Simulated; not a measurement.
Base system: a 16-atom supercell of Si in the diamond structure (space group Fd-3m, No. 227) at its relaxed geometry.

```yaml
crystal:
  lattice:
    - [0.00000, 5.44431, 5.44431]
    - [5.44431, 0.00000, 5.44431]
    - [5.44431, 5.44431, 0.00000]
  atoms:
    - { symbol: Si, position: [0.25000, 0.25000, 0.25000] }
    - { symbol: Si, position: [0.25000, 0.25000, 0.75000] }
    - { symbol: Si, position: [0.25000, 0.75000, 0.25000] }
    - { symbol: Si, position: [0.25000, 0.75000, 0.75000] }
    - { symbol: Si, position: [0.75000, 0.25000, 0.25000] }
    - { symbol: Si, position: [0.75000, 0.25000, 0.75000] }
    - { symbol: Si, position: [0.75000, 0.75000, 0.25000] }
    - { symbol: Si, position: [0.75000, 0.75000, 0.75000] }
    - { symbol: Si, position: [0.37500, 0.37500, 0.37500] }
    - { symbol: Si, position: [0.37500, 0.37500, 0.87500] }
    - { symbol: Si, position: [0.37500, 0.87500, 0.37500] }
    - { symbol: Si, position: [0.37500, 0.87500, 0.87500] }
    - { symbol: Si, position: [0.87500, 0.37500, 0.37500] }
    - { symbol: Si, position: [0.87500, 0.37500, 0.87500] }
    - { symbol: Si, position: [0.87500, 0.87500, 0.37500] }
    - { symbol: Si, position: [0.87500, 0.87500, 0.87500] }
```

Calculations: r2SCAN (PAW; 500 eV plane waves; spin-orbit coupling left out).

One neutral defect a cell, atoms relaxed at fixed cell.

One change was made to it. Results:

The largest displacement of a host atom from its site in the perfect cell comes out as 0.10 Å; the pressure goes from zero to 2.7 GPa.

Problem. What was done to the base?
A) H interstitial (started 2.22 Å from the nearest host atom)
B) Li interstitial (started 2.22 Å from the nearest host atom)
C) Ge on a Si site
D) Ti on a Si site

Solution. D, Ti on a Si site. For comparison, the pressure in the other runs: Ge on a Si site gives 0.6 GPa; Li interstitial (started 2.22 Å from the nearest host atom) gives 1.2 GPa; H interstitial (started 2.22 Å from the nearest host atom) gives 0.4 GPa.

The magnetic state is the one reached from the starting moments; the real material's order can differ, and small cells can't hold many antiferromagnetic ones. The cell is small, so the values are those of an ordered compound at a high defect concentration; dilute-limit values will differ. The mesh was chosen for an insulator and is coarse for the gapless case. Seeded moments were not kept for Ti on a Si site, Ge on a Si site, Li interstitial (started 2.22 Å from the nearest host atom) and H interstitial (started 2.22 Å from the nearest host atom).
